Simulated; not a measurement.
# Pressure series in HgSe

Take HgSe in the zinc blende structure (space group F-43m, No. 216; a = 6.1835 Å) as the base.

Cell and atoms are relaxed at each pressure.

Calculations: DFT with r2SCAN, PAW potentials and a 500 eV plane-wave cutoff, spin-orbit coupling left out.

Notes on the quantities. enthalpy: H = E + PV relative to the base's energy.

| change | enthalpy | shortest interatomic distance |
|---|---|---|
| base | – | 2.678 Å |
| pressure −2 GPa | -0.38 eV/atom | 2.718 Å |
| pressure −1 GPa | -0.19 eV/atom | 2.697 Å |
| pressure 0.9 GPa | +0.16 eV/atom | 2.662 Å |
| pressure 2.1 GPa | +0.38 eV/atom | 2.644 Å |
| pressure 4.5 GPa | +0.80 eV/atom | 2.612 Å |
| pressure 9 GPa | +1.55 eV/atom | 2.564 Å |
| pressure 15 GPa | +2.49 eV/atom | 2.515 Å |
| pressure 22.5 GPa | +3.60 eV/atom | 2.467 Å |
| pressure 30 GPa | +4.66 eV/atom | 2.429 Å |

A case with no gap was solved on a k-mesh chosen for an insulator, which is coarse for it. Load acts through the strain it causes; cell and atoms are relaxed under it. No phonon test of stability was made. Tetrahedral semiconductors of this kind turn to denser phases somewhere between about 1 and 50 GPa; those were not computed, so compressed cells here can lie past the real transition. All final runs are without spin polarisation.
